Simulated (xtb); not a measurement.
xtb 6.7.1, GFN2-xTB: Mo(O)(NtBu)(OSiH3)2 (CC(C)(C)[N]=[Mo](=[O])([O][SiH3])[O][SiH3]), 26 atoms. The geometry is a generated start, not checked to be a minimum at this level.

* **run flags**: --grad
* **method**: GFN2-xTB
* **--acc**: 1 (default)
* **--etemp (K)**: 300 (default)
* **basis functions**: 77
* **valence electrons**: 68

```xyz
26

Mo    -1.1271     0.0374     0.8419
O     -0.7549     0.6350     2.3269
N      0.2513     0.0024    -0.2166
C      1.6277     0.2270    -0.4600
C      1.8011     1.1512    -1.6755
C      2.2133     0.8962     0.7970
C      2.3283    -1.1185    -0.7107
H      2.8492     1.4008    -1.8200
H      1.4256     0.6614    -2.5707
H      1.2306     2.0646    -1.5146
H      3.2725     1.1093     0.6782
H      1.6690     1.8238     0.9881
H      2.0632     0.2325     1.6515
H      3.3997    -0.9769    -0.8307
H      2.1416    -1.7799     0.1347
H      1.9269    -1.5826    -1.6086
O     -1.6479    -1.6930     0.9688
Si    -1.9910    -3.2308     1.3142
H     -3.2723    -3.2609     2.0421
H     -0.8801    -3.7462     2.1353
H     -2.1059    -3.9360     0.0260
O     -2.3259     1.1093     0.0116
Si    -3.3206     2.2651    -0.5168
H     -4.6319     1.6220    -0.7190
H     -2.7704     2.7714    -1.7863
H     -3.3722     3.3151     0.5135
```

Charge 0 and multiplicity 1 are set for this test and not shown to be the ground state.

One run each on 1 thread. Values of broydamp tried: 0.02, 0.05, 0.1, 0.2, 0.4 (default), 0.6, 0.8, 1.

Which value of broydamp needs the fewest SCC iterations, and what happens away from it?

Fewest SCC iterations, within one of each other: 0.2 with 17, 0.4 (default) with 17, 0.6 with 17, 0.8 with 18. The count rises to 27 at 0.02. All converge to one solution.

```
broydamp       SCC iterations            end
-------------  --------------  -------------
0.02                       27  same solution
0.05                       23  same solution
0.1                        19  same solution
0.2                        17  same solution
0.4 (default)              17  same solution
0.6                        17  same solution
0.8                        18  same solution
1                          20  same solution
```
